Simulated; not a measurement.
A computed series for TlCl: response to strain

Base system: TlCl in the CsCl type structure (space group Pm-3m, No. 221; a = 3.900 Å).

Strains are applied to the cell and any free atomic positions relax.

Method: Kohn–Sham DFT with the PBE functional, run with PAW and 420 eV plane waves, no spin-orbit coupling.

Notes on the quantities. energy relative to the base: free energy F.

```json
[
 {"change": "base", "band gap": "2.20 eV", "volume per atom": "29.66 Å³", "electron mass": "0.18 mₑ along k, 0.31 mₑ across (at X)", "energy relative to the base": "0 meV/atom", "pressure": "0.00 GPa"},
 {"change": "isotropic strain −3.00 %", "band gap": "1.97 eV", "volume per atom": "27.07 Å³", "electron mass": "0.15 mₑ along k, 0.29 mₑ across (at X)", "energy relative to the base": "+19 meV/atom", "pressure": "2.54 GPa"},
 {"change": "isotropic strain −2.50 %", "band gap": "2.01 eV", "volume per atom": "27.49 Å³", "electron mass": "0.16 mₑ along k, 0.29 mₑ across (at X)", "energy relative to the base": "+13 meV/atom", "pressure": "2.03 GPa"},
 {"change": "isotropic strain −2.00 %", "band gap": "2.05 eV", "volume per atom": "27.92 Å³", "electron mass": "0.16 mₑ along k, 0.29 mₑ across (at X)", "energy relative to the base": "+8.0 meV/atom", "pressure": "1.56 GPa"},
 {"change": "isotropic strain −1.50 %", "band gap": "2.09 eV", "volume per atom": "28.35 Å³", "electron mass": "0.17 mₑ along k, 0.30 mₑ across (at X)", "energy relative to the base": "+4.4 meV/atom", "pressure": "1.12 GPa"},
 {"change": "isotropic strain −1.00 %", "band gap": "2.13 eV", "volume per atom": "28.78 Å³", "electron mass": "0.17 mₑ along k, 0.30 mₑ across (at X)", "energy relative to the base": "+1.9 meV/atom", "pressure": "0.71 GPa"},
 {"change": "isotropic strain −0.50 %", "band gap": "2.16 eV", "volume per atom": "29.22 Å³", "electron mass": "0.18 mₑ along k, 0.31 mₑ across (at X)", "energy relative to the base": "+0.5 meV/atom", "pressure": "0.34 GPa"},
 {"change": "isotropic strain +1.50 %", "band gap": "2.29 eV", "volume per atom": "31.02 Å³", "electron mass": "0.20 mₑ along k, 0.33 mₑ across (at X)", "energy relative to the base": "+3.9 meV/atom", "pressure": "-0.88 GPa"},
 {"change": "isotropic strain +2.50 %", "band gap": "2.35 eV", "volume per atom": "31.94 Å³", "electron mass": "0.20 mₑ along k, 0.34 mₑ across (at X)", "energy relative to the base": "+10 meV/atom", "pressure": "-1.36 GPa"},
 {"change": "isotropic strain +3.00 %", "band gap": "2.38 eV", "volume per atom": "32.41 Å³", "electron mass": "0.21 mₑ along k, 0.34 mₑ across (at X)", "energy relative to the base": "+15 meV/atom", "pressure": "-1.57 GPa"}
]
```

Spin-orbit coupling, missing from the scalar runs, can matter with Tl. Effective masses come from finite differences of ±0.01 Å⁻¹. Along k means along the line from Γ to the band edge. No phonon test of stability was made.
